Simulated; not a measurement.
Take ZnO (space group P4_2/mnm, No. 136; a = 5.516 Å, c = 3.240 Å; a cell from a computed database, its experimental status unchecked) as the base. Axes: x, y, z lie along a, b, c of the conventional cell.

It is then changed as follows: the cell is stretched by 5.48 % along z with no lateral relaxation, atoms relaxed at fixed cell.

Levels (PAW): PBEsol (420 eV, spin-orbit coupling left out); r2SCAN (500 eV, no spin-orbit coupling); HSE06 (420 eV, no spin-orbit coupling).

At the geometry relaxed with PBEsol, these levels gave the following band gaps, in shuffled order: (a) 2.48 eV, (b) 0.74 eV, (c) 1.24 eV.

Question: Match each gap to its level.

Answer: (a) HSE06; (b) PBEsol; (c) r2SCAN.

Single points use the geometry relaxed with PBEsol. The cells carry an imposed strain or load. Stability against distortions was not tested. This is not the structure that ZnO has at room temperature and ambient pressure.
